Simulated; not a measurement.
Start from GeS in the GeS type structure (space group Pnma, No. 62; a = 10.661 Å, b = 3.681 Å, c = 4.356 Å; layered, stacked along the Cartesian x axis). Axes: x, y, z lie along a, b, c of the conventional cell.

Method: PBE-D3(BJ), no spin-orbit coupling.

One thing is altered: the cell is stretched by 1.43 % along x with no lateral relaxation; the atoms relax in the strained cell.

**Question.** Predict the stress tensor and what it implies for the stiffness.

**Answer.** Stress of the strained cell less that of the base (GPa, compression positive):
```
  -1.15    0.00    0.00
   0.00   -0.54    0.00
   0.00    0.00   -0.48
```

Then −Δσ_ii/ε with ε = 0.0143 gives secant stiffness values (nonlinear terms included at this strain): C11 ≈ 80 GPa, C12 ≈ 38 GPa and C13 ≈ 34 GPa.

No phonon test of stability was made. The D3 term's C6 switches between coordination references near this geometry, which can add small steps to energies.
